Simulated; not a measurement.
## CuNi3N: pressure series

Start from CuNi3N in the anti-perovskite structure (space group Pm-3m, No. 221; non-magnetic; a cell from a computed database, its experimental status unchecked).

```
CELL_PARAMETERS angstrom
      3.68430     0.00000     0.00000
      0.00000     3.68430     0.00000
      0.00000     0.00000     3.68430
ATOMIC_POSITIONS crystal
  Cu 0.00000 0.00000 0.00000
  Ni 0.00000 0.50000 0.50000
  Ni 0.50000 0.00000 0.50000
  Ni 0.50000 0.50000 0.00000
  N  0.50000 0.50000 0.50000
```

Cell and atoms are relaxed at each pressure.

Computed with PBEsol (PAW; 420 eV plane waves; no SOC).

| pressure (GPa) | volume per atom (Å³/atom) |
|---|---|
| -2 | 10.091 |
| -1 | 10.046 |
| 0 | 10.002 |
| 0.3 | 9.989 |
| 0.7 | 9.972 |
| 1.5 | 9.939 |
| 3 | ? |
| 5 | 9.798 |
| 10 | 9.615 |

Q: Fit the third-order Birch–Murnaghan form P(V) = (3B₀/2)[(V₀/V)^(7/3) − (V₀/V)^(5/3)]·[1 + (3/4)(B₀′ − 4)((V₀/V)^(2/3) − 1)] (squares taken in P) to the rows shown and predict the withheld row.

A: Least squares on the printed values gives V₀ = 10.002 Å³/atom, B₀ = 231 GPa, B₀′ = 4.6; this predicts 9.877 Å³/atom, and the run gives 9.877 Å³/atom, in agreement.

Load acts through the strain it causes; cell and atoms are relaxed under it. Whether these cells are dynamically stable was not tested. Competing high-pressure phases were not computed. Seeded moments were not kept for the base. The final runs are not spin-polarised.
